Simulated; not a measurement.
Consider a 16-atom cell of (Zr,Nb)C started in the rock salt structure, site fractions Zr 0.500, Nb 0.500, short-range order -0.17 in the first shell of the mixed sites (0 is random, a negative value favours unlike neighbours), space group Imma at the end, an ordered arrangement that its symmetry holds. Its start:

```yaml
crystal:
  lattice:
    - [-0.00056, 4.60827, 4.60786]
    - [4.60827, -0.00056, 4.60786]
    - [4.60771, 4.60771, 0.00000]
  atoms:
    - { symbol: Zr, position: [0.00000, 0.00000, 0.00000] }
    - { symbol: Nb, position: [0.00000, 0.00000, 0.50000] }
    - { symbol: Zr, position: [0.00000, 0.50000, 0.00000] }
    - { symbol: Zr, position: [0.00000, 0.50000, 0.50000] }
    - { symbol: Nb, position: [0.50000, 0.00000, 0.00000] }
    - { symbol: Nb, position: [0.50000, 0.00000, 0.50000] }
    - { symbol: Nb, position: [0.50000, 0.50000, 0.00000] }
    - { symbol: Zr, position: [0.50000, 0.50000, 0.50000] }
    - { symbol: C, position: [0.25716, 0.24284, 0.25000] }
    - { symbol: C, position: [0.25752, 0.24248, 0.75000] }
    - { symbol: C, position: [0.25351, 0.75351, 0.24649] }
    - { symbol: C, position: [0.25351, 0.75351, 0.74649] }
    - { symbol: C, position: [0.74649, 0.24649, 0.25351] }
    - { symbol: C, position: [0.74649, 0.24649, 0.75351] }
    - { symbol: C, position: [0.74248, 0.75752, 0.25000] }
    - { symbol: C, position: [0.74284, 0.75716, 0.75000] }
```

The mixing enthalpy is taken against the end members in the rock salt type, relaxed in the same cell and mesh.

These are PBE (plane waves to 420 eV, PAW) values and carry that method's errors. Scalar-relativistic, without spin–orbit coupling; the runs are not spin-polarised. Its k-point mesh 5×5×5, Fermi–Dirac width 0.05 eV.

```json
[
 {"end member": "ZrC", "weight": "0.500", "volume per atom (Å³)": "13.05"},
 {"end member": "NbC", "weight": "0.500", "volume per atom (Å³)": "11.28"}
]
```

**Question.** Predict the alloy's volume, bond lengths and mixing enthalpy.

**Answer.** volume per atom: 12.09 Å³
C–Zr bonds: 2.314 Å on average, from 2.295 to 2.335 (24)
C–Nb bonds: 2.277 Å on average, from 2.255 to 2.297 (24)
mixing enthalpy per site of the mixed sublattice: -11 meV
departure of the mean lattice parameter from Vegard's line: under 0.15 %
